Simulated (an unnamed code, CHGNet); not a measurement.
**TaN (P-62m, No. 189): equilibrium lattice constant a by level of theory**

No measured value is used here.

| level (code) | value (Å) |
|---|---|
| CHGNet-r²SCAN (CHGNet) | 5.208 |
| LDA (unnamed code) | [?] |
| PBE (unnamed code) | 5.228 |
| PBE-D4 (unnamed code) | 5.202 |
| r²SCAN-D4 (unnamed code) | 5.194 |

### Question
Fill in the missing entries.

### Answer

- LDA (unnamed code), value (Å): 5.150

Density-functional levels without +SOC have no spin–orbit coupling. The unnamed code's density-functional and Hartree–Fock values are scalar-relativistic unless marked +SOC, with PAW data made under PBE.

Machine-learned potentials (CHGNet-r²SCAN) are trained on DFT data, which may include these solids.
